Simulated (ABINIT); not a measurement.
# σxx against uniaxial strain in rock-salt MgO (space group 225): C11 (ABINIT, PBEsol)

```
CELL_PARAMETERS angstrom
      0.00000     2.10689     2.10689
      2.07528     0.00000     2.10689
      2.07528     2.10689     0.00000
ATOMIC_POSITIONS crystal
  Mg 0.00000 0.00000 0.00000
  O  0.50000 0.50000 0.50000
```

Method: PBEsol, norm-conserving pseudopotentials (PseudoDojo nc-sr-04 PBEsol standard) (plane waves; ABINIT). Settings: pseudos = [Mg.upf, O.upf]; ecut = 55 Ha; ixc = -116133; occopt = 3; tsmear = 0.01 eV; ngkpt = 16 16 16; nshiftk = 1; shiftk = 0 0 0; potentials = PseudoDojo nc-sr-04 PBEsol standard; nband = 13; kptopt = 1; nstep = 60; tolvrs = 1e-12. The cell above is the first row's. The rows stretch one cube axis (x) by the strain ε and hold the other two. Stress is positive in tension. In all rows fractional positions and the k mesh are held.

| ε (%) | σxx (GPa) |
|---|---|
| -1.5 | -4.82 |
| -1.0 | -3.11 |
| -0.5 | -1.51 |
| 0.0 | 0.00 |
| 0.5 | 1.42 |
| 1.0 | 2.76 |
| 1.5 | 4.01 |
| 2.0 | ? |

Fit σxx against ε with a parabola, and predict the withheld value at ε = 2.0.

Least squares gives σxx = 0.001 + 2.9400·ε - 0.1800·ε². Residuals (row less fit): -0.006, 0.009, 0.004, -0.001, -0.006, -0.001, 0.004; standard error 0.007 (degrees of freedom: 4). The slope at ε = 0, 2.9400 GPa per cent, gives C11 ≈ 100 × 2.9400 = 294 GPa, for the static lattice. At the withheld row, σxx = 0.001 + 2.9400 × 2.0 - 0.1800 × 2.0² = 5.161 GPa. The calculation gives 5.18 GPa, 0.019 GPa above the prediction (0.2 % of the range of σxx in the table). The row lies outside the fitted rows, so this is an extrapolation. From the scatter of the fitted rows alone, a prediction at this place has a standard error of 0.013 GPa, so the miss is 1.5 times that.

Carrying the step between the two nearest rows on in a straight line would have given 5.26, off by 0.08; series whose last step already gives the withheld value aren't shown. The reference cell has the volume at which an earlier scan in this program and functional put its minimum by a fit. The runs keep the symmetry of the cell, so they don't test it for distortions. The unstrained cell stands at a pressure of 0.00 GPa, and the constants belong to that pressure. By symmetry this strain leaves no force on the atoms; the largest in the rows is 0.000 eV/Å. Cutoffs and mesh are single choices, not tested for convergence of this quantity. Series with a scatter that would blur these digits, or in which a gap closes, are not shown. Strain series were run only where this level's volume lies within 10 % of a first guess from the measured size.
